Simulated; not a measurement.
Structures of equal composition on the (111) surface of fcc Au: a pseudomorphic layer of Sc in the host's stacking; a pseudomorphic layer of Sc in the other hollow. The slabs share one bottom face, and each structure is named by its start. These are constructed structures in small cells; real faces may alloy, dewet or reconstruct in larger ones, and not all known structures of the face are among them. Slabs of six Au planes, about 12 Å thick without the Sc layer, Fermi-Dirac smearing of 0.1 eV. Bottom of the slabs: a bare face, its two planes held. Relaxed from the named starts with such symmetry as they have, on meshes of like density; energies extrapolated to zero smearing; no spin-orbit coupling, no U. Spin-polarised runs, if any, are marked in brackets, and their order is one that fits the cell; the others ran without spin.

Computed with PBE (plane waves to 420 eV, PAW).

Problem. Put the candidates in order of energy per 1x1 cell, lowest first, for PBE.

Solution. a pseudomorphic layer of Sc in the host's stacking (0.000 eV), a pseudomorphic layer of Sc in the other hollow (0.023 eV)
